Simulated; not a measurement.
The starting structures come from a database of crystals and need not be the phases stable at ambient conditions.

Data:

```xyz
4
Lattice="3.9966 0.0000 0.0000 0.0000 6.5868 0.0000 1.9983 0.0000 3.4612" Properties=species:S:1:pos:R:3 pbc="T T T"
Be     3.9966     3.2906     2.3075
Be     1.9983     6.5839     1.1537
Te     3.9966     0.8262     2.3075
Te     1.9983     4.1196     1.1537
```

Space group of this cell: P6_3mc, wurtzite. The cell is taken as given.

Method: r2SCAN (plane waves, PAW).

The current runs along the normal of the first two printed vectors; no spin-orbit coupling. Scaled by the factor s: all lengths (ions clamped). The gaps are read on the k-mesh, so band edges between its points are missed. The meshes follow the cell: 10×6×10 and 8×6 across at s = 0.98, 10×6×10 and 8×6 across at s = 1.00, 8×6×8 and 8×6 across at s = 1.02.

```
s     mean pressure (GPa)  band gap (eV)
----  -------------------  -------------
0.98                  3.6           2.47
1.00                 -0.4           2.58
1.02                 -3.4              ?
```

Problem. Take the slope of the band gap against ln s from the two given rows, extrapolate to s = 1.02, and say what the run there gives.

Solution. Slope = (2.47 − 2.58) / ln 0.98 = 5.44 eV. The line gives 2.58 + (5.44) × ln 1.02 = 2.69 eV. The run gives 2.68 eV, close to the line. The k-mesh also changes at s = 1.02, so the small difference can't be read as curvature.
